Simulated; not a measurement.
Cell and atoms of amorphous Si$_{20}$O$_{32}$C$_{6}$H$_{16}$:

```xyz
74
Lattice="10.3494 -0.7424 0.0907 -0.7424 10.4963 0.1912 0.0907 0.1912 9.9218" Properties=species:S:1:pos:R:3 pbc="T T T"
Si     1.6850     0.9071     9.3881
Si    -0.3083     9.6041     1.9291
Si     8.5880     7.2367     3.4804
Si     0.4677     3.5337     0.4070
Si     3.5294    -0.0120     5.9208
Si     7.3203     9.8668     2.6417
Si     6.3978     9.0017     7.5038
Si     8.8363     5.1198     5.4017
Si     2.8659    10.1070     3.0401
Si     6.5209     6.6643     7.2649
Si     2.5841     4.4651     8.5193
Si     5.2615     0.7740     7.2559
Si     4.5980     4.4197     7.1938
Si     5.8949     1.4730     2.1940
Si     2.2075     5.8538     1.1092
Si     4.3816     7.5143     2.0046
Si     1.5408     1.7898     2.4869
Si     1.0554     1.7210     6.4231
Si     6.8072     3.1231     6.1792
Si     8.3673     9.7677     5.3687
O      3.3185     8.6797     2.4377
O      5.4681     5.6121     7.9095
O      4.7249     7.8331     0.4507
O      0.8937     1.2424     8.0169
O      3.0313     4.9938     7.0145
O      3.3150     0.9231     9.1211
O      1.2163     4.5448     1.4622
O      5.7238     7.4503     2.9546
O      3.3508    10.1736     4.6053
O      6.9865     3.6667     0.7950
O      7.6269     9.7925     6.8194
O      6.9541     7.7605     8.4893
O      1.2874     1.9956     0.6784
O      2.9298     5.6643     9.5687
O      9.2913     2.4765     0.7188
O      7.0285     0.4056     1.7016
O      3.4725     6.1141     2.1210
O      7.7320     5.9111     6.5196
O      5.3732    10.0580     8.1867
O      5.3842     3.9472     5.8606
O      7.9083     3.6596     5.1158
O      2.5466     1.3349     5.8754
O      0.0448     0.9743     5.3938
O      4.3984     0.8181     2.0356
O      5.7804     7.8989     6.4062
O      7.3057     3.2864     7.7457
O      8.8649     8.3154     4.8220
O      1.0054     4.0752     8.7922
O      9.5458    -0.4857     1.7465
O      8.1506    -0.0893     4.0156
O      0.3926     9.8416     0.3705
O      6.3030     1.5603     6.2392
C      3.9389     3.1616     8.4130
C      5.9543     3.1104     1.1637
C      4.1618     1.8295     8.4609
C      1.7832    -0.0181     2.7832
C      1.8846     6.9085     4.9243
C      7.0032     8.0153     2.5367
H      8.4367     3.0051     0.7711
H      5.5961     7.6680     9.9082
H      4.9977     3.6674     1.0123
H      0.8435     3.1711     6.3342
H      1.8636     5.8522     4.6422
H      1.3326     7.4944     4.1802
H      0.2948     2.3909     3.0045
H      2.7022     2.6595     2.7705
H      1.4034     7.0154     5.8990
H      1.9758     9.3358     6.6129
H      7.2121     7.7345     1.4860
H      7.7260     4.1295     7.9734
H      1.3300     7.0401     1.0401
H      0.6849    10.3460     4.0106
H      2.9228     7.2516     4.9811
H      6.1214     1.9247     3.5876
```

Calculation: PBE, scalar-relativistic without spin-orbit coupling (plane waves to 420 eV, PAW).

A CHGNet melt-quench gave the starting glass, which DFT then relaxed. O atoms were pushed apart under 1.9 Å during the dynamics, to hinder bonds among them. The hot cell started wider than the set density and was brought back towards it in steps. It is the lowest in DFT energy of 2 quenches. It is a model cell: composition and starting density were chosen by hand, and all elements were melted together. No dispersion term was used. Its density started from a set value of 1.80 and ended at 1.80 g/cm³. The simulated quench (nominally 420 K/ps over its main leg) is rapid and tends to freeze in more defects than a deposited or slowly cooled glass has. Values belong to this one cell and scatter from quench to quench. The volume was held where the preparation left it and the shape relaxed, at a PBE pressure of 0.5 GPa. Stress components on the final sampling reach 0.5 GPa.

Bonds are counted up to Si-Si 2.60 Å, Si-O 2.00 Å, Si-C 2.19 Å, Si-H 1.70 Å, O-O 1.58 Å, O-C 1.66 Å, O-H 1.20 Å, C-C 1.78 Å, C-H 1.32 Å, H-H 0.90 Å. Two cations that share two anions don't count as bonded, nor two that share one unless they lie closer than Si-Si 2.38 Å, Si-C 2.00 Å, C-C 1.63 Å.

Question: Give the coordination numbers, mean bond lengths and angles.

Answer: 
```json
{
 "Mean coordination of Si": "3.75 (2 with 2, 1 with 3, 17 with 4)",
 "Mean coordination of O": "2.00 (1 with 1, 30 with 2, 1 with 3)",
 "Mean coordination of C": "3.50 (3 with 3, 3 with 4)",
 "Mean coordination of H": "1.00 (16 with 1)",
 "Mean Si-O bond": "1.659 Å (spread 0.048 Å, 58 counted)",
 "Mean Si-C bond": "1.905 Å (spread 0.046 Å, 9 counted)",
 "Mean C-H bond": "1.101 Å (spread 0.009 Å, 7 counted)",
 "Mean Si-H bond": "1.479 Å (spread 0.007 Å, 6 counted)",
 "Bond angle at Si": "mean 108.9°, spread 6.7°",
 "Bond angle at O": "mean 127.4°, spread 16.7°",
 "Bond angle at C": "mean 112.4°, spread 11.8°"
}
```

Question: Which atoms depart from the most common coordination of their element?

Answer: Si2 has 3 (O49 1.69 Å, O51 1.73 Å, C56 1.92 Å; Si3 at 2.62 Å just beyond); Si3 has 2 (O47 1.74 Å, C58 2.00 Å; Si2 at 2.62 Å just beyond); Si8 has 2 (O41 1.75 Å, O38 1.76 Å); O30 has 1 (C54 1.23 Å); O33 has 3 (Si4 1.76 Å, Si1 1.79 Å, Si17 1.84 Å); C has no single most common coordination, as 3 atoms have 3 and 3 have 4, and those with 4 are listed here: C56 has 4 (H72 1.10 Å, Si17 1.85 Å, Si9 1.86 Å, Si2 1.92 Å); C57 has 4 (H67 1.09 Å, H63 1.09 Å, H73 1.09 Å, H64 1.10 Å); C58 has 4 (H69 1.11 Å, O28 1.46 Å, Si6 1.88 Å, Si3 2.00 Å).
